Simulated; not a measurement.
Functionals compared on H on the 1x1 (100) surface of LaB6 (cut with top plane La), one in a 2x2 cell, started at the site 'top B', in the program (plane waves, PAW). The structure was relaxed with PBE; the other rows are single points on it, each with its references at the same level. Cutoff 420 eV (500 eV for r2SCAN).

Model: 61-atom slab, 7.7 Å thick at the start under the adsorbate (thin: gaps and levels are the slab's own), 4x4x1 mesh, Fermi-Dirac 0.1 eV, dipole correction, 28 atoms held, the rest relaxed; symmetry of the start imposed; no spin, no spin-orbit, no U, no dispersion correction. At the end it is bonded to B. In PBE it is, or lies within 0.03 eV of, the lowest of the starts that converged. These notes are the PBE run's. Adsorption energies are against ½ H2(g). A negative adsorption energy means that the adsorbate is more stable on the surface than in its reference.

| functional | adsorption energy (eV) | work function of the top face (eV) | change of the work function (eV) | rough cost of the single point |
|---|---|---|---|---|
| PBE | -0.48 | 2.27 | 0.08 | – |
| RPBE | -0.33 | 2.10 | 0.05 | about 5 core-minutes (a rough figure) |
| r2SCAN | ___ | ___ | ___ | about 11 core-minutes (a rough figure) |

Question: Fill in the missing entries.

Answer: 
- r2SCAN, adsorption energy (eV): -0.42
- r2SCAN, work function of the top face (eV): 2.28
- r2SCAN, change of the work function (eV): 0.16

The program is an electronic-structure code.
